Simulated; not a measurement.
**Parameter sweep on LaScO3 (Pnma, 20 atoms in the cell)**

```
LaScO3
1.0
    5.66425     0.00000     0.00000
    0.00000     7.90781     0.00000
    0.00000     0.00000     5.54862
La Sc O
4 4 12
Direct
  0.95538   0.25000   0.01146
  0.04462   0.75000   0.98854
  0.54462   0.75000   0.51146
  0.45538   0.25000   0.48854
  0.50000   0.00000   0.00000
  0.00000   0.00000   0.50000
  0.00000   0.50000   0.50000
  0.50000   0.50000   0.00000
  0.53377   0.25000   0.89948
  0.46623   0.75000   0.10052
  0.96623   0.75000   0.39948
  0.03377   0.25000   0.60052
  0.29628   0.94648   0.70362
  0.70372   0.05352   0.29638
  0.20372   0.05352   0.20362
  0.79628   0.94648   0.79638
  0.79628   0.55352   0.79638
  0.20372   0.44648   0.20362
  0.70372   0.44648   0.29638
  0.29628   0.55352   0.70362
```

Base run A: PBE, PAW files, self-consistent single point.

Its settings: basis.ecutwfc = 30.9 Ry; kpoints.mp_grid.grid = 4 3 4; hamiltonian.xc = pbe; hamiltonian.pseudopotentials = {kind: paw} (the program's default PAW files); scf.occupations.method = fixed.

The starting cell comes from a database of computed structures (which also holds hypothetical and non-ambient phases and stackings), without a prior relaxation at this level. Its lattice was rescaled by a random factor within 2.5 % of one. In the base run, with a pressure of about 16 GPa the cell is away from its equilibrium volume at this level. The program's pressure includes its estimate of the finite-basis (Pulay) stress.

A dash stands where there is no value to compare (another energy zero or no entropy term, no result, no spin, no clean gap, or a mesh too coarse for one). Absolute energies have different zeros for different potentials, functionals, Hubbard and dispersion terms and are not compared across them.

Run A gave: pressure (GPa) 16.24; largest force (eV/Å) 0.172; gap on the mesh (eV) 4.091.

Runs:
- B: hamiltonian.dispersion: default → d3bj [PBE-D3BJ]
- C: hamiltonian.dispersion: default → d3bjatm [PBE-D3BJ-ATM]
- D: hamiltonian.xc: pbe → pbesol; hamiltonian.dispersion: default → d3bjatm [PBEsol-D3BJ-ATM]
- E: hamiltonian.dispersion: default → d4 [PBE-D4]
- F: hamiltonian.xc: pbe → pbesol; hamiltonian.dispersion: default → d4 [PBEsol-D4]

Question: What does run F change against A?

Answer: The pressure goes from 16.24 to 7.35 GPa, the largest force goes from 0.172 to 0.132 eV/Å and the gap on the mesh goes from 4.091 to 4.030 eV.

Question: What does run B change against A?

Answer: The pressure goes from 16.24 to 12.43 GPa, the largest force moves little (0.172 to 0.170 eV/Å) and the gap on the mesh stays at 4.091 eV.

```
run  pressure (GPa)  largest force (eV/Å)  gap on the mesh (eV)  dispersion energy (eV/atom)
---  --------------  --------------------  --------------------  ---------------------------
A             16.24                 0.172                 4.091                            –
B             12.43                 0.170                 4.091                       -0.288
C             12.98                 0.169                 4.091                       -0.267
D              6.44                 0.145                 4.030                       -0.264
E             12.15                 0.145                 4.091                       -0.290
F              7.35                 0.132                 4.030                       -0.167
```

Keys are those of the program.
